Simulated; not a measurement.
A self-consistent single point of H4BrN (R3m, 6 atoms in the cell) with the unnamed code.

Method: LDA (PW92), default PAW files made with PBE (plane waves; the unnamed code).

The change in words: lattice scaled by 0.98; kpoints.mp_grid.grid: 6 6 6 → 11 11 11. Reference geometry:
```
H4BrN
1.0
    4.01210     0.00000     0.00000
    0.00000     4.01210     0.00000
    0.00000     0.00000     4.01210
H Br N
4 1 1
Cartesian
  0.59865   0.59865   3.41345
  0.59865   3.41345   0.59865
  3.44232   3.44232   3.44232
  3.41345   0.59865   0.59865
  2.00605   2.00605   2.00605
  0.00000   0.00000   0.00000
```

Reference input (self-consistent single point, DFT, LDA (PW92), plane waves, default PAW files made with PBE): basis.ecutwfc = 420 eV; kpoints.mp_grid.grid = 6 6 6; hamiltonian.xc = lda; hamiltonian.pseudopotentials = {kind: paw} (the program's default PAW files); scf.occupations.method = fixed. This run's input differs from it in these lines:

Unnamed-code input:
```diff
@@ -3,5 +3,5 @@
   lattice:
-    - [4.01210000, 0.00000000, 0.00000000]
-    - [0.00000000, 4.01210000, 0.00000000]
-    - [0.00000000, 0.00000000, 4.01210000]
+    - [3.93185800, 0.00000000, 0.00000000]
+    - [0.00000000, 3.93185800, 0.00000000]
+    - [0.00000000, 0.00000000, 3.93185800]
   atoms:
@@ -17,3 +17,3 @@
   mp_grid:
-    grid: [6, 6, 6]
+    grid: [11, 11, 11]
 hamiltonian:
```

The program printed (abridged):

```
SCF iter   1: F=—  HF=-3133.454860 eV  |F-HF|=—  |Δ(HF+E_count)|=         —  Δρ=7.85e-3  dr2=1.82e-2  ethr=1.77e-3  ⟨swp⟩=5.7  Hψ=9947  notcnv=0  defer=552
all-band conjugate gradients solve this SCF's bands
preconditioner: auto → none
SCF iter   2: F=—  HF=-3133.450464 eV  |F-HF|=—  |Δ(HF+E_count)|=   4.40e-3  Δρ=3.21e-3  dr2=3.47e-3  ethr=1.13e-4  ⟨swp⟩=2.1  Hψ=3719  notcnv=0  defer=566
SCF iter   3: F=—  HF=-3133.449798 eV  |F-HF|=—  |Δ(HF+E_count)|=   6.66e-4  Δρ=1.58e-3  dr2=1.29e-3  ethr=2.17e-5  ⟨swp⟩=2.0  Hψ=3140  notcnv=0  defer=572
SCF iter   4: F=—  HF=-3133.449398 eV  |F-HF|=—  |Δ(HF+E_count)|=   4.00e-4  Δρ=1.43e-4  dr2=5.71e-6  ethr=8.05e-6  ⟨swp⟩=2.0  Hψ=3117  notcnv=0  defer=565
SCF iter   5: F=—  HF=-3133.449399 eV  |F-HF|=—  |Δ(HF+E_count)|=   5.05e-7  Δρ=5.70e-5  dr2=1.48e-6  ethr=3.57e-8  ⟨swp⟩=2.7  Hψ=3341  notcnv=0  defer=354
SCF iter   6: F=—  HF=-3133.449398 eV  |F-HF|=—  |Δ(HF+E_count)|=   4.16e-7  Δρ=1.63e-5  dr2=1.21e-7  ethr=9.23e-9  ⟨swp⟩=2.0  Hψ=2314  notcnv=0  defer=332
SCF iter   7: F=-3133.449398 eV  HF=-3133.449398 eV  |F-HF|=2.70e-9  |Δ(HF+E_count)|=   3.64e-8  Δρ=3.45e-6  dr2=3.61e-9  ethr=6.25e-10  ⟨swp⟩=11.7  Hψ=12224  notcnv=0
SCF 1 converged in 7 iterations: F = -3133.449398 eV  dr2 = 3.61e-9
Free energy (F): -3133.449398 eV
Internal energy: -3133.449398 eV  (E = F + TS)
E sigma→0 (E₀):  -3133.449398 eV
Fermi energy:    1.289330 eV
--- Forces (eV/Å), atoms counted from 1 ---
  atom   1  H      0.77622394     0.77622394    -0.73816206
  atom   2  H      0.77622394    -0.73816206     0.77622394
  atom   3  H     -2.10462560    -2.10462560    -2.10462560
  atom   4  H     -0.73816206     0.77622394     0.77622394
  atom   5  Br    -0.02118417    -0.02118417    -0.02118417
  atom   6  N      1.31152028     1.31152028     1.31152028
--- Stress (GPa, compression-positive) ---
        5.692384       2.093330       2.093330
        2.093330       5.692384       2.093330
        2.093330       2.093330       5.692384
  P = ⅓ Tr σ = 5.6924 GPa (56.924 kbar)
  The stress holds the Pulay correction. Without it, at fixed plane waves, as pw.x and ABINIT print it: P = 5.2689 GPa
```

The run converged in 7 iterations. Against the reference run the free energy rises by 13.2 meV/atom, the pressure goes from 1.18 to 5.69 GPa, the largest force goes from 2.574 to 3.645 eV/Å and the gap on the mesh goes from 3.895 to 4.175 eV.

The starting cell comes from a database of computed structures (which also holds hypothetical and non-ambient phases and stackings), without a prior relaxation at this level. Its lattice was rescaled by up to half a per cent. One atom was moved a little off its site on purpose. For this run, on top of that: lattice scaled by 0.98. With a pressure of about 6 GPa the cell is away from its equilibrium volume at this level. Forces in this geometry exceed 1 eV/Å. The unnamed code's pressure includes its estimate of the finite-basis (Pulay) stress.
